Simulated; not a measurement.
Consider a (001) superlattice of 3 double layers of AlAs and 1 of GaAs (both in the zinc blende type), in-plane lattice that of GaAs; the cell holds Al3As4Ga1.

Level of theory: PBE (plane waves to 420 eV, PAW). No spin–orbit coupling; PBE gaps are too small against experiment. Its k-point mesh 8×8×3, Fermi–Dirac width 0.01 eV.

**Question.** Predict its period and gap.

**Answer.** 
```
Quantity                                                                                 Value
-----------------------------------------------------------------------  ---------------------
period                                                                                 11.43 Å
in-plane lattice vector                                                                4.064 Å
strain of bulk AlAs held on this lattice, in plane and along the normal  +0.33 %, then -0.33 %
PBE gap of the superlattice over the mesh and listed points off it                     1.25 eV
```
